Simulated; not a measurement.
Base system: NbN in the rock salt structure (space group Fm-3m, No. 225; a = 4.380 Å).

The change: Ta takes the place of Nb on all its sites; the structure is relaxed again.

Levels (PAW): PBEsol (420 eV, no SOC); r2SCAN (500 eV, without spin-orbit coupling).

The geometry is relaxed with PBEsol.

```
Property          Result
---------------  -------
PBEsol pressure  0.0 GPa
```

With r2SCAN at the same geometry, the pressure goes from zero to 5.1 GPa.

Single points use the geometry relaxed with PBEsol. Their cutoffs differ, which shifts pressures a little. Whether these cells are dynamically stable was not tested. The final runs are not spin-polarised. This is not the structure that TaN has at room temperature and ambient pressure.
